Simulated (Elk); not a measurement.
```
CELL_PARAMETERS angstrom
      4.15520     0.00000     0.00000
     -2.07760     3.59851     0.00000
      0.00000     0.00000    17.44736
ATOMIC_POSITIONS crystal
  Cd 0.00030 0.98927 0.50256
  I  0.33322 0.66715 0.59224
  I  0.66648 0.34358 0.40520
```

Method: Elk with PBE, all-electron FP-LAPW, Elk's shipped species files, default APW+lo basis.

The set-up and first iterations of an Elk log for a sheet of CdI2 (3 atoms in the cell):

```
│ Elk code version 10.2.4 │

All units are atomic (Hartree, Bohr, etc.)

│ Ground-state run starting from atomic densities │

Lattice vectors :
   7.852190257     -0.6124708400E-07   0.000000000
  -3.926095075       6.800196269       0.000000000
   0.000000000       0.000000000       32.97072444

Unit cell volume      :    1760.519133
Brillouin zone volume :   0.1408960623

Muffin-tin inner radius fraction :   0.1000000000E-01

Nuclei treated as point charges

Species :    1 (Cd)
 parameters loaded from : Cd.in
 name : cadmium
 nuclear charge    :   -48.00000000
 electronic charge :    48.00000000
 atomic mass :    204912.7175
 muffin-tin radius :    2.548000000
 number of radial points in muffin-tin :    597
 atomic positions (lattice), magnetic fields (Cartesian) :
   1 :   0.00000000  0.00000000  0.00000000    0.00000000  0.00000000  0.00000000

Species :    2 (I)
 parameters loaded from : I.in
 name : iodine
   [... lines left out ...]
 using average radius
Maximum |G+k| for APW functions       :    2.747252747
Maximum (1/2)|G+k|²                   :    3.773698829
Maximum |G| for potential and density :    12.00000000
 potential will be trimmed for |G| > 2 gkmax
Constant for pseudocharge density :    8
Radial integration step length :    4

G-vector grid sizes :     30    30   126
Number of G-vectors :    51143

Maximum angular momentum used for
 APW functions                      :    8
 outer part of muffin-tin           :    6
 inner part of muffin-tin           :    1

Total nuclear charge    :   -154.0000000
Total core charge       :    102.0000000
Total valence charge    :    52.00000000
Total excess charge     :    0.000000000
Total electronic charge :    154.0000000

Effective Wigner radius, rₛ :    1.397474224

Number of empty states         :   12
Total number of valence states :   38
Total number of core states    :  102

Total number of local-orbitals :   47

Exchange-correlation functional :     20     0     0
 Perdew-Burke-Ernzerhof, Phys. Rev. Lett. 77, 3865 (1996)
 gradient requirement :    1
 generalised gradient approximation (GGA)

Smearing type :    3
 Fermi-Dirac
Smearing width :   0.3674930000E-02
Effective electronic temperature (K) :    1160.451112

Mixing type :    3
 Broyden mixing, J. Phys. A: Math. Gen. 17, L317 (1984)

Kohn-Sham potential initialised from atomic data
│ Self-consistent loop started │
│ Loop number : 1 │
 total energy                :     -19831.2792211
│ Loop number : 2 │
 total energy                :     -19831.5377569
RMS change in Kohn-Sham potential (target) :   0.1334220750     (  0.1000000000E-05)
Absolute change in total energy (target)   :   0.2585358259     (  0.1000000000E-03)
│ Loop number : 3 │
 total energy                :     -19831.5969454
RMS change in Kohn-Sham potential (target) :   0.1312387158     (  0.1000000000E-05)
Absolute change in total energy (target)   :   0.1238224307     (  0.1000000000E-03)
│ Loop number : 4 │
 total energy                :     -19831.9765189
RMS change in Kohn-Sham potential (target) :   0.1155407235     (  0.1000000000E-05)
Absolute change in total energy (target)   :   0.4105291408     (  0.1000000000E-03)
│ Loop number : 5 │
 total energy                :     -19832.2180190
RMS change in Kohn-Sham potential (target) :   0.1029890906     (  0.1000000000E-05)
Absolute change in total energy (target)   :   0.3441323577     (  0.1000000000E-03)
│ Loop number : 6 │
 total energy                :     -19832.3790072
RMS change in Kohn-Sham potential (target) :   0.9725103484E-01 (  0.1000000000E-05)
Absolute change in total energy (target)   :   0.2470212944     (  0.1000000000E-03)
│ Loop number : 7 │
 total energy                :     -19835.0096668
RMS change in Kohn-Sham potential (target) :   0.3468694090E-01 (  0.1000000000E-05)
   [... lines left out ...]
```

Question: How does the run end?

Answer: The run converged in 29 iterations. Its thresholds were met; that alone does not show that basis and mesh suffice. It ends on: free energy E − TS -539723.4775 eV; top of the valence band (on the code's own zero) -2.66 eV; gap on the k-point mesh 2.53 eV. The log goes on:

```
Absolute change in total energy (target)   :   0.1747985320E-02 (  0.1000000000E-03)
│ Loop number : 20 │
 total energy                :     -19834.4713260
   [... lines left out ...]
 total energy                :     -19834.4719396
RMS change in Kohn-Sham potential (target) :   0.1896118357E-05 (  0.1000000000E-05)
Absolute change in total energy (target)   :   0.2985879109E-04 (  0.1000000000E-03)
│ Loop number : 27 │
 total energy                :     -19834.4719699
RMS change in Kohn-Sham potential (target) :   0.1346445604E-05 (  0.1000000000E-05)
Absolute change in total energy (target)   :   0.2285004302E-04 (  0.1000000000E-03)
│ Loop number : 28 │
 total energy                :     -19834.4719768
RMS change in Kohn-Sham potential (target) :   0.8653139481E-06 (  0.1000000000E-05)
Absolute change in total energy (target)   :   0.1262823935E-04 (  0.1000000000E-03)
Convergence targets achieved

│ Loop number : 29 │

Energies :
 Fermi                       :    -0.495972631710E-01
 total energy                :     -19834.4719601

Density of states at Fermi energy :   0.4522614605E-03
 (states/Hartree/unit cell)

Estimated indirect band gap :   0.9302876797E-01
 from k-point      1 to k-point      4
Estimated direct band gap   :   0.1020043179
 at k-point     19

Charges :
 core                        :    102.0000000
 valence                     :    52.00000000
 interstitial                :    5.884072227
 muffin-tins (core leakage)
  species :    1 (Cd)
   atom    1                 :    46.48755427     (  0.3282295930E-03)
  species :    2 (I)
   atom    1                 :    50.82518881     (  0.2739152612E-03)
   atom    2                 :    50.80318469     (  0.2734450958E-03)
 total in muffin-tins        :    148.1159278
 total calculated charge     :    153.9914671
 total charge                :    154.0000000
 error                       :   0.8532921746E-02

│ Self-consistent loop stopped │
```

For comparison: a first run was changed to give this one (lattice scaled in the plane by 0.98), and from it to this one the free energy rises by 39.7 meV/atom and the gap on the mesh goes from 2.555 to 2.531 eV.

The starting cell was generated: these elements placed on a structure prototype, without a prior relaxation; it need not be a known phase or ordering of this composition. Its atoms were displaced at random. For this run, on top of that: lattice scaled in the plane by 0.98. Spin-orbit coupling is off. Values depend on the basis (sphere radii, cutoffs, local orbitals), which need not be converged.

The run was DFT, PBE, all-electron FP-LAPW, Elk's shipped species files, default APW+lo basis. Main settings of its input:

```
setting          value
-------  -------------
xctype              20
rgkmax               7
stype                3
swidth   0.00367493 Ha
ngridk           6 6 1
rmtscf            0.98
```
